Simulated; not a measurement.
diamond-type Si, (110) cell, strained to MgS (held in plane at the PBE lattice of zinc-blende MgS, not of its stable rock-salt form): strain +4.17 and +4.17 % in plane, -1.59 % along the normal after relaxing.

```
CELL_PARAMETERS angstrom
      4.02922     0.00000     0.00000
      0.00000     5.69814     0.00000
      0.00000     0.00000     3.80646
ATOMIC_POSITIONS crystal
  Si 0.00000 0.00274 0.00000
  Si 0.50000 0.24726 0.00000
  Si 0.50000 0.50274 0.50000
  Si 0.00000 0.74726 0.50000
```

Methods: PBE (plane waves to 420 eV, PAW); r2SCAN (plane waves to 500 eV, PAW); HSE06 (plane waves to 420 eV, PAW). Geometries and values that name no level are of the first. No spin–orbit coupling; PBE gaps are too small against experiment. Its k-point mesh 8×6×8, Fermi–Dirac width 0.01 eV. HSE06 ran on meshes of its own (5×4×5); its edges and gaps are taken over the mesh and over extra points off it, mostly where PBE has its edges.

All levels ran on one geometry.

| level | mesh | gap (eV) | valence edge over the mean potential (eV) | conduction edge (eV) |
|---|---|---|---|---|
| PBE | 8×6×8 | 0.35 | 4.39 | 4.74 |
| r2SCAN | 8×6×8 | 0.50 | 4.33 | 4.83 |
| HSE06 | 5×4×5 | 0.90 | 4.06 | 4.95 |
